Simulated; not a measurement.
Start of a relaxation of SnSe2 on SnSe2 on SnSe2 on SnSe2 (SnSe2 octahedral (1T); facing Se atop Se, which symmetry holds and which is mostly a maximum against sliding):

```
CELL_PARAMETERS angstrom
      3.82388     0.00000     0.00000
     -1.91194     3.31158     0.00000
      0.00000     0.00000    40.02000
ATOMIC_POSITIONS crystal
  Se 0.66667 0.33333 0.22489
  Sn 0.00000 0.00000 0.26462
  Se 0.33333 0.66667 0.30435
  Se 0.33333 0.66667 0.38181
  Sn 0.00000 0.00000 0.42154
  Se 0.66667 0.33333 0.46127
  Se 0.66667 0.33333 0.53873
  Sn 0.00000 0.00000 0.57846
  Se 0.33333 0.66667 0.61819
  Se 0.33333 0.66667 0.69565
  Sn 0.00000 0.00000 0.73538
  Se 0.66667 0.33333 0.77511
```

The numbers are results of PBE+D3(BJ) (plane waves to 420 eV, PAW), not measurements. No spin–orbit coupling. Its k-point mesh 9×9×1, Fermi–Dirac width 0.01 eV. A dipole correction is on.

Held fixed: the whole cell; free forces relaxed under 0.012 eV/Å.

What does it relax into, and how much energy is released?

The energy falls by 0.429 eV, and the end has space group P-6m2, which the start had and the run cannot lower; the largest move of an atom within the cell is 0.987 Å (Se1).

```
CELL_PARAMETERS angstrom
      3.82388     0.00000     0.00000
     -1.91194     3.31158     0.00000
      0.00000     0.00000    40.02000
ATOMIC_POSITIONS crystal
  Se 0.66667 0.33333 0.20023
  Sn 0.00000 0.00000 0.24024
  Se 0.33333 0.66667 0.28023
  Se 0.33333 0.66667 0.37344
  Sn 0.00000 0.00000 0.41343
  Se 0.66667 0.33333 0.45343
  Se 0.66667 0.33333 0.54657
  Sn 0.00000 0.00000 0.58657
  Se 0.33333 0.66667 0.62656
  Se 0.33333 0.66667 0.71977
  Sn 0.00000 0.00000 0.75976
  Se 0.66667 0.33333 0.79977
```
